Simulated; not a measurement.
Data:

```yaml
crystal:
  lattice:
    - [4.83875, 0.00000, 0.00000]
    - [0.00000, 4.83875, 0.00000]
    - [0.00000, 0.00000, 3.71308]
  atoms:
    - { symbol: Cs, position: [0.00000, 0.00000, 0.00000] }
    - { symbol: I, position: [0.50000, 0.50000, 0.50000] }
```

No spin polarisation.

The values are results of plane-wave PAW DFT at the PBE level (unnamed code 420 eV), without spin-orbit coupling, not measurements. Γ-centred 7×7×7 mesh, Fermi–Dirac width 0.05 eV.

**Question.** Predict the gap character.

**Answer.** Indirect, M → Γ.

**Question.** Predict the smallest direct gap.

**Answer.** 2.25 eV.

**Question.** Estimate the band gap.

**Answer.** 2.20 eV.

**Question.** Predict the electron mass.

**Answer.** 1.1 mₑ along z, 0.37 mₑ across (at Γ).

With I present, leaving out spin-orbit coupling can change the band edges. Load acts through the strain it causes; cell and atoms are relaxed under it. Masses are band curvatures over ±0.01 Å⁻¹ around the edge. Stability under load was not tested beyond the relaxation. The cell was made from CsI in the CsCl type structure (space group Pm-3m, No. 221) by this change: uniaxial stress, 8 GPa compression along z. Under uniaxial stress, 8 GPa compression along z the cell changed shape so far that it is another structure.
